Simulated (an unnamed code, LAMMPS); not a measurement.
Σ99 (557) [1-10] symmetric tilt, annealed from start 2, in Si (diamond structure). Cell 38.48 × 15.47 × 25.99 Å, Si752, 752 atoms. Prepared with modified Tersoff potential of Kumagai et al. (Si.tersoff.mod) run with LAMMPS: 40 ps at 1250 K, cooling over 40 ps and minimisation with the cell free along the normal, at the potential's lattice parameter; then scaled to the PBE one. 

Basis: localised support functions (accuracy medium) on a full density matrix. k-points: zone centre alone; occupations: Fermi-Dirac, 0.020 eV; spin polarisation not allowed. Scalar-relativistic, no spin-orbit coupling.

Problem. Estimate the energy, gap and bonding that the unnamed code with PBE, support functions at accuracy medium on the grid of 420 eV returns for this input.

Solution. 
- energy over the perfect crystal(s), per atom: 69 meV/atom
- boundary energy (mean of two; the reference samples k-space alike but not identically): 0.70 J/m²
- electronic character of the cell: no gap resolved at this smearing
- coordination (neighbours within 2.824 Å): 97.9 % 4-fold, 2.1 % 5-fold
- Si-Si bonds, mean ± spread: 2.378 ± 0.050 Å
- bond angles, mean ± spread: 109.3° ± 7.0°
- pressure: -0.12 GPa
